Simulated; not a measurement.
Consider BeS in the zinc blende structure (space group F-43m, No. 216; a = 4.876 Å). Axes: x, y, z lie along the cube axes.

All numbers come from Kohn–Sham DFT with the PBE functional, run with PAW and 420 eV plane waves, no spin-orbit coupling.

For the base:

| Quantity | Value |
|---|---|
| Smallest direct gap | 5.61 eV |
| Pressure | 0.01 GPa |
| Band gap | 3.15 eV |

Perturbation: uniaxial strain ε_yy = −5.32 %, all other strain components held at zero; the atoms relax in the strained cell.

Problem. What happens to the energy relative to the base, hole mass, smallest direct gap, pressure and band gap?

Solution. The energy rises by 21 meV/atom; the hole mass amounts to 0.35 mₑ along y, 0.51 mₑ across (at Γ); the smallest direct gap falls by 0.19 eV (5.61 eV → 5.42 eV); the pressure (mean of the normal stresses, compression positive) rises by 5.58 GPa (0.01 GPa → 5.59 GPa); the band gap shrinks by 0.59 eV (3.15 eV → 2.56 eV).

Effective masses come from finite differences of ±0.01 Å⁻¹. Stability against distortions was not tested.
